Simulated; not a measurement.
Worked calculations on one periodic cell of amorphous Ge22O40: Ge22O40, 62 atoms, volume 997.3 Å³, made by a melt-quench on the CHGNet potential and relaxed with DFT. O atoms were pushed apart under 1.9 Å during the dynamics, to hinder bonds among them. It is a model cell: composition and starting density were chosen by hand, and all elements were melted together. The numbers are results of PBE, scalar-relativistic without spin-orbit coupling (plane waves to 420 eV, PAW), not measurements. Sampling: a 2×2×2 Γ-centred mesh; Fermi-Dirac width 0.02 eV; no spin polarisation. Its volume was relaxed, its shape was held as a cube, and it stands at a mean pressure of 0.1 GPa with stress components up to 0.5 GPa; the relaxation ran on the zone centre alone. Its density went from a set 3.98 to 3.73 g/cm³. The cell is small and was quenched far faster than a real film, so it is one sample of the glass.

**Question.** Count formal charges (Ge +4, O -2). What does the count lead one to expect at the Fermi level, and what does the calculation give?

**Answer.** 22 × (+4) + 40 × (-2) = +8. 8 electrons are left on cation states, in cation-cation bonds, defect levels or the conduction band. The calculation finds no gap beyond the smearing on this mesh. At the zone centre alone the same structure has a gap of 0.74 eV, so the result hangs on how levels disperse across the zone of a small repeated cell, and doesn't show that the glass is a metal.

The cell was scaled and its atoms relaxed again at each volume (the zone centre alone): 997.3 Å³, 0.07 GPa; 1027.2 Å³, -0.72 GPa; 1057.1 Å³, -0.78 GPa.

**Question.** Estimate the mean of −dP/d ln V over this range. Can it be taken as the bulk modulus of the glass?

**Answer.** Between the ends: −(-0.78 − 0.07) / ln(1057.1/997.3) = 15 GPa, at 0 K with the atoms relaxed. It can't be taken as the bulk modulus: nearly all of the fall in pressure comes in the first step, and the second adds almost none. The response is far from linear, as when a network yields or rearranges under stretching, so the mean lies below the stiffness near the relaxed volume.
